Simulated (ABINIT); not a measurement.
Worked example: self-consistent single point of ScAg₂ (I4/mmm, 3 atoms in the cell) in ABINIT

Level of theory: LDA (PW92), norm-conserving pseudopotentials (PseudoDojo nc-sr-04 LDA standard) (plane waves; ABINIT).

The input file:

```
# ScAg2, PseudoDojo nc-sr-04 LDA standard
pp_dirpath "./"
pseudos "Sc.upf, Ag.upf"
acell 5.1319782632 5.1319782632 5.1319782632 Angstrom
rprim
        -0.3457608176    0.3457608176    0.8722951989
         0.3457608176   -0.3457608176    0.8722951989
         0.3457608176    0.3457608176   -0.8722951989
natom 3
ntypat 2
znucl 21 47
typat 1 2 2
xcart
         0.0000000000    0.0000000000    0.0000000000
         0.0000000000    0.0000000000   11.2789461168
         0.0000000000    0.0000000000    5.6401498222
ecut 1170 eV
occopt 3
tsmear 0.00367493
nband 33
kptopt 1
ngkpt 6 6 6
nshiftk 1
shiftk 0 0 0
nstep 60
toldfe 1.0e-09
prtwf 0
prtden 0
prtvol 1
enunit 1
```

Log, with long lists cut:

```
 Symmetries : space group I4/m m m (#139); Bravais tI (body-center tetrag.)

 -outvars: echo values of preprocessed input variables --------
            acell      9.6980334374E+00  9.6980334374E+00  9.6980334374E+00 Bohr
             ecut      4.29967107E+01 Hartree
           enunit           1
              ixc       -1012
         kptrlatt        6    0    0      0    6    0      0    0    6
          kptrlen      4.02383996E+01
            natom           3
            nband          33
            ngfft          60      60      60
             nkpt          30
            nstep          60
             nsym          16
           ntypat           2
           occopt           3
            rprim     -3.4576081760E-01  3.4576081760E-01  8.7229519890E-01
                       3.4576081760E-01 -3.4576081760E-01  8.7229519890E-01
                       3.4576081760E-01  3.4576081760E-01 -8.7229519890E-01
          spgroup         139
           toldfe      1.00000000E-09 Hartree
           tsmear      3.67493000E-03 Hartree
            typat      1  2  2
             xred      0.0000000000E+00  0.0000000000E+00  0.0000000000E+00
                       6.6663999928E-01  6.6663999928E-01  0.0000000000E+00
                       3.3336000072E-01  3.3336000072E-01  0.0000000000E+00
            znucl       21.00000   47.00000

== DATASET  1 ==================================================================

 Real(R)+Recip(G) space primitive vectors, cartesian coordinates (Bohr,Bohr^-1):
 R(1)= -3.3532000  3.3532000  8.4595480  G(1)=  0.0000000  0.1491113  0.0591048
 R(2)=  3.3532000 -3.3532000  8.4595480  G(2)=  0.1491113  0.0000000  0.0591048
 R(3)=  3.3532000  3.3532000 -8.4595480  G(3)=  0.1491113  0.1491113  0.0000000
 Unit cell volume ucvol=  3.8047494E+02 bohr^3
 Angles (23,13,12)=  1.39543508E+02  1.39543508E+02  5.85470763E+01 degrees

 getcut: wavevector=  0.0000  0.0000  0.0000  ngfft=  60  60  60
         ecut(hartree)=     42.997   => boxcut(ratio)=   2.09616

12 -1012 2 -1 1622                            pspcod,pspxc,lmax,lloc,mmax
     nproj     2     2     2

12 -1012 2 -1 1484                            pspcod,pspxc,lmax,lloc,mmax
     nproj     2     2     2

   3.38903860E+03                                ecore*ucvol(ha*bohr**3)

_setup2: Arith. and geom. avg. npw (full set) are    5122.949    5122.935

--- !BeginCycle
solver: {iscf: 7, nstep: 60, nline: 4, wfoptalg: 0, }
tolerances: {toldfe: 1.00E-09, }
...

     iter   Etot(hartree)      deltaE(h)  residm     vres2
 ETOT  1  -357.85307038148    -3.579E+02 2.146E-01 3.422E+03
 ETOT  2  -357.96316394207    -1.101E-01 1.922E-02 6.199E+03
 ETOT  3  -358.36764564502    -4.045E-01 3.158E-02 1.277E+02
 ETOT  4  -358.37333421461    -5.689E-03 7.304E-03 1.403E+01
 ETOT  5  -358.37423622485    -9.020E-04 3.450E-03 1.038E-01
 ETOT  6  -358.37424036887    -4.144E-06 1.596E-03 8.127E-04
 ETOT  7  -358.37424021909     1.498E-07 1.286E-03 4.471E-03
 ETOT  8  -358.37424043606    -2.170E-07 1.163E-03 2.723E-06
 ETOT  9  -358.37424043618    -1.135E-10 5.797E-04 9.707E-07
 ETOT 10  -358.37424043621    -3.263E-11 4.745E-04 1.128E-07

 At SCF step   10, etot is converged :
  for the second time, diff in etot=  3.263E-11 < toldfe=  1.000E-09

 Cartesian components of stress tensor (hartree/bohr^3)
  sigma(1 1)=  2.39441514E-04  sigma(3 2)=  0.00000000E+00
  sigma(2 2)=  2.39441514E-04  sigma(3 1)=  0.00000000E+00
  sigma(3 3)=  2.99388400E-04  sigma(2 1)=  0.00000000E+00

 ----iterations are completed or convergence reached----

 reduced coordinates (array xred) for    3 atoms
       0.000000000000      0.000000000000      0.000000000000
       0.666639999279      0.666639999279      0.000000000000
       0.333360000721      0.333360000721      0.000000000000
 cartesian forces (eV/Angstrom) at end:
    1     -0.00000000000000    -0.00000000000000    -0.00000000000000
    2      0.00000000000000    -0.00000000000000     0.00952405279372
    3     -0.00000000000000    -0.00000000000000    -0.00952405279372
 frms,max,avg= 4.4896815E-03 9.5240528E-03   0.000E+00  0.000E+00  0.000E+00 e/A
 length scales=  9.698033437370  9.698033437370  9.698033437370 bohr
              =  5.131978263200  5.131978263200  5.131978263200 angstroms
 Fermi (or HOMO) energy (eV) =   9.56856   Average Vxc (eV)= -12.16880
 Eigenvalues (   eV  ) for nkpt=  30  k points:
 kpt#   1, nband= 33, wtk=  0.00463, kpt=  0.0000  0.0000  0.0000 (reduced coord)
 -82.64226  -82.63064  -46.21129  -46.18082  -46.18082  -46.15263  -46.13598  -46.13598
 -39.84088  -18.74492  -18.68945  -18.68945    2.42386    3.91436    4.28397    4.42324
   4.62456    4.84764    4.84764    4.88370    5.04441    5.04441    5.73132    8.78055
  10.28051   10.90037   10.90037   12.11127   12.26343   15.06273   18.65668   18.69581
  18.82462
 prteigrs : prtvol=0 or 1, do not print more k-points.

--- !EnergyTerms
comment             : Components of total free energy in Hartree
kinetic             :  1.22997844544376E+02
hartree             :  8.93530327646616E+01
xc                  : -5.40138277474823E+01
Ewald energy        : -2.35993964889439E+02
psp_core            :  8.90738979336092E+00
local_psp           : -2.87368432728470E+02
non_local_psp       : -2.25456202976724E+00
internal            : -3.58372520292760E+02
'-kT*entropy'       : -1.72014344950518E-03
total_energy        : -3.58374240436209E+02
total_energy_eV     : -9.75185902204562E+03
band_energy         : -3.47516610817927E+01
...

-Cartesian components of stress tensor (GPa)         [Pressure= -7.6325E+00 GPa]
- sigma(1 1)=  7.04461136E+00  sigma(3 2)=  0.00000000E+00
- sigma(2 2)=  7.04461136E+00  sigma(3 1)=  0.00000000E+00
- sigma(3 3)=  8.80830936E+00  sigma(2 1)=  0.00000000E+00

 Calculation completed.
```

The run converged in 10 iterations.

The starting cell comes from a database of computed structures (which also holds hypothetical and non-ambient phases and stackings), without a prior relaxation at this level. Its lattice was rescaled by up to half a per cent. With a pressure of about -8 GPa the cell is away from its equilibrium volume at this level.

Cost on one core of a shared machine: roughly 4 min.
